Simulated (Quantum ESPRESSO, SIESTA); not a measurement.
Code comparison for MoS₂ (P1, 6 atoms in the cell)

Self-consistent single point.

```
CELL_PARAMETERS angstrom
      1.58000    -2.73664     0.00000
      1.58000     2.73664     0.00000
      0.00000     0.00000    12.30000
ATOMIC_POSITIONS crystal
  Mo 0.34278 0.69003 0.25370
  Mo 0.68232 0.34802 0.75017
  S  0.32003 0.66854 0.87488
  S  0.66878 0.31721 0.37656
  S  0.66217 0.33168 0.12156
  S  0.32392 0.64451 0.62313
```

Shared settings, as Quantum ESPRESSO writes them: occupations = smearing; smearing = fd; degauss = 0.000734986 Ry; K_POINTS = automatic 5 5 1 0 0 0. Potentials and cutoffs stand in the table.

```csv
code,model,pressure (GPa),largest force (eV/Å),gap on the mesh (eV),cutoff
SIESTA,"GGA PBE+U, numerical atomic orbitals TZP, PseudoDojo PBE standard norm-conserving potentials (rewritten from UPF to PSML)",4.45,2.385,1.041,grid 350 Ry
Quantum ESPRESSO,"PBE+U, PseudoDojo standard norm-conserving (PBE) pseudopotentials",5.12,2.420,1.172,80 Ry
```

Size of the force on each atom (eV/Å): Sizes of forces hide their directions.

| code | Mo1 | Mo2 | S3 | S4 | S5 | S6 |
|---|---|---|---|---|---|---|
| SIESTA | 2.385 | 1.482 | 1.020 | 1.554 | 0.850 | 0.875 |
| Quantum ESPRESSO | 2.420 | 1.502 | 0.959 | 1.491 | 0.965 | 0.851 |

Hubbard term: ortho-atomic; U Mo-4d 7 eV.

Gaps are read on the mesh.

On SIESTA's run: spin polarisation is off. The U value is a test value, and with U on an open shell several self-consistent states can exist.

The spread over the programs that give each value: pressure within 0.67 GPa; largest force within 0.035 eV/Å; gap on the mesh within 0.131 eV.

SIESTA uses small atom-centred bases, whose incompleteness enters pressures, forces and empty levels differently from a plane-wave cutoff. The same U acts on different projectors in each program, which moves gaps, moments and pressures.

The shared mesh is coarse (it stands for a supercell whose shortest vector is 12 Å), so the values are not converged in it.

The starting cell has typed, rounded lattice constants, without a prior relaxation at this level. Its atoms were displaced at random from the sites of space group no. 194.

Left out of this page: unnamed code (on a method kept out of this collection); GPAW (failed or unconverged).
